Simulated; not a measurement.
Functionals compared on F on the 1x1 (001) (indexed on the two-atom tetragonal cell) surface of TiAl (cut with top plane Ti), one in a 2x2 cell, started at the site 'hollow Ti-Ti-Ti-Ti over Al at depth 1.9 Å', in the program (plane waves, PAW). The structure was relaxed with PBE; the other rows are single points on it, each with its references at the same level. Cutoff 420 eV (500 eV for r2SCAN).

Model: 21-atom slab, 7.9 Å thick at the start under the adsorbate (thin: gaps and levels are the slab's own), 5x5x1 mesh, Fermi-Dirac 0.1 eV, dipole correction, 8 atoms held, the rest relaxed; symmetry of the start imposed; no spin, no spin-orbit, no U, no dispersion correction. At the end it is bonded to 4 Ti. In PBE this state lies 0.07 eV over the lowest of the starts that converged ('bridge Ti-Ti (span 2.8 Å)'). These notes are the PBE run's. Adsorption energies are against ½ F2(g). A negative adsorption energy means that the adsorbate is more stable on the surface than in its reference.

| functional | adsorption energy (eV) | work function of the top face (eV) | change of the work function (eV) | rough cost of the single point |
|---|---|---|---|---|
| PBE | -4.93 | 3.98 | -0.41 | – |
| RPBE | -4.76 | 3.84 | -0.42 | roughly 50 core-seconds |
| r2SCAN | -5.39 | 4.03 | -0.43 | about 110 core-seconds (a rough figure) |

The program is a code for electronic structure.
